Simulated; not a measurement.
We consider cubic perovskite SrZrO3 (cubic high-temperature phase), described by r²SCAN (plane waves, PAW).

Input file:

Input:
```yaml
crystal:
  lattice:
    - [4.1473820141, 0.0, 0.0]
    - [0.0, 4.1473820141, 0.0]
    - [0.0, 0.0, 4.1473820141]
  atoms:
    - { symbol: Sr, position: [0.5, 0.5, 0.5] }
    - { symbol: Zr, position: [0.0, 0.0, 0.0] }
    - { symbol: O, position: [0.5, 0.0, 0.0] }
    - { symbol: O, position: [0.0, 0.5, 0.0] }
    - { symbol: O, position: [0.0, 0.0, 0.5] }
basis:
  ecutwfc: 560
  ecutrho_ratio: 4
  xc_grid: 3
kpoints:
  mp_grid: { grid: [8, 8, 8] }
  band_path:
    path:
      - [0.0, 0.0, 0.0]
      - [0.0, 0.071429, 0.0]
      - [0.0, 0.142857, 0.0]
      - [0.0, 0.214286, 0.0]
      - [0.0, 0.285714, 0.0]
      - [0.0, 0.357143, 0.0]
      - [0.0, 0.428571, 0.0]
      - [0.0, 0.5, 0.0]
      - [0.071429, 0.5, 0.0]
      - [0.142857, 0.5, 0.0]
      - [0.214286, 0.5, 0.0]
      - [0.285714, 0.5, 0.0]
      - [0.357143, 0.5, 0.0]
      - [0.428571, 0.5, 0.0]
      - [0.5, 0.5, 0.0]
      - [0.45, 0.45, 0.0]
      - [0.4, 0.4, 0.0]
      - [0.35, 0.35, 0.0]
      - [0.3, 0.3, 0.0]
      - [0.25, 0.25, 0.0]
      - [0.2, 0.2, 0.0]
      - [0.15, 0.15, 0.0]
      - [0.1, 0.1, 0.0]
      - [0.05, 0.05, 0.0]
      - [0.038462, 0.038462, 0.038462]
      - [0.076923, 0.076923, 0.076923]
      - [0.115385, 0.115385, 0.115385]
      - [0.153846, 0.153846, 0.153846]
      - [0.192308, 0.192308, 0.192308]
      - [0.230769, 0.230769, 0.230769]
      - [0.269231, 0.269231, 0.269231]
      - [0.307692, 0.307692, 0.307692]
      - [0.346154, 0.346154, 0.346154]
      - [0.384615, 0.384615, 0.384615]
      - [0.423077, 0.423077, 0.423077]
      - [0.461538, 0.461538, 0.461538]
      - [0.5, 0.5, 0.5]
      - [0.45, 0.5, 0.45]
      - [0.4, 0.5, 0.4]
      - [0.35, 0.5, 0.35]
      - [0.3, 0.5, 0.3]
      - [0.25, 0.5, 0.25]
      - [0.2, 0.5, 0.2]
      - [0.15, 0.5, 0.15]
      - [0.1, 0.5, 0.1]
      - [0.05, 0.5, 0.05]
      - [0.5, 0.5, 0.428571]
      - [0.5, 0.5, 0.357143]
      - [0.5, 0.5, 0.285714]
      - [0.5, 0.5, 0.214286]
      - [0.5, 0.5, 0.142857]
      - [0.5, 0.5, 0.071429]
    npoints: 1
hamiltonian:
  xc: r2scan
  dispersion: none
  pseudopotentials: { kind: paw }
scf:
  occupations: { method: fermi_dirac, width: 0.01 }
  convergence: { dr2_threshold: 0.0000000005 }
output:
  forces: true
  stress: true
  eigenvalues: true
  write_bands: true
```

Output (set-up and result lines):

```
Crystal: 5 atoms, lattice volume = 71.338 Å³
Basis set: ecut = 560 eV, 2109 PW (Γ), exchange–correlation on 108×108×108 points (27 copies of the dense FFT grid, shifted against one another)
Bands: 25, of which v1, the nominal top of the filled ones, is band 20 counted from 1 (19 counted from 0)
Symmetry: 48 space group operations
Space group: Pm-3m (ITA 221), of the structure as read, at distance tolerance 4.1e-5 Å
k-points: 35 of 512
Functional: x = r2scan, c = r2scan; τ floored in thin density (d = 2e-4 eV/Å³)
SCF iter   1: F=—  HF=-9465.712621 eV  |F-HF|=—  |Δ(HF+E_count)|=         —  Δρ=1.11e-2  dr2=1.11e-1  dr2_τ=2.35e-1
SCF iter   2: F=—  HF=-9465.821308 eV  |F-HF|=—  |Δ(HF+E_count)|=   1.09e-1  Δρ=5.69e-3  dr2=8.41e-3  dr2_τ=4.75e-3
  ...
SCF iter   7: F=—  HF=-9465.820471 eV  |F-HF|=—  |Δ(HF+E_count)|=   4.35e-8  Δρ=1.70e-6  dr2=1.73e-9  dr2_τ=2.27e-10
SCF iter   8: F=-9465.820471 eV  HF=-9465.820471 eV  |F-HF|=1.09e-11  |Δ(HF+E_count)|=   1.57e-9  Δρ=3.17e-7  dr2=8.27e-11  dr2_τ=3.91e-12
SCF 1 converged in 8 iterations: F = -9465.820471 eV  dr2 = 8.27e-11
SCF converged after 8 iterations
Free energy (F): -9465.820471 eV
Internal energy: -9465.820471 eV  (E = F + TS)
E sigma→0 (E₀):  -9465.820471 eV
Fermi energy:    10.669805 eV
--- Forces (eV/Å), atoms counted from 1 ---
  atom   1  Sr     0.00000000    -0.00000000     0.00000000
  atom   2  Zr    -0.00000000    -0.00000000    -0.00000000
  atom   3  O     -0.00000000    -0.00000000    -0.00000000
  atom   4  O      0.00000000     0.00000000     0.00000000
  atom   5  O      0.00000000     0.00000000     0.00000000
--- Stress (GPa, compression-positive) ---
        0.004373       0.000000       0.000000
       -0.000000       0.004373       0.000000
        0.000000       0.000000       0.004373
  P = ⅓ Tr σ = 0.0044 GPa (0.044 kbar)
```

The PAW data were made under PBE.

Note: held by symmetry at 0 K, a high-temperature phase can be a saddle point.
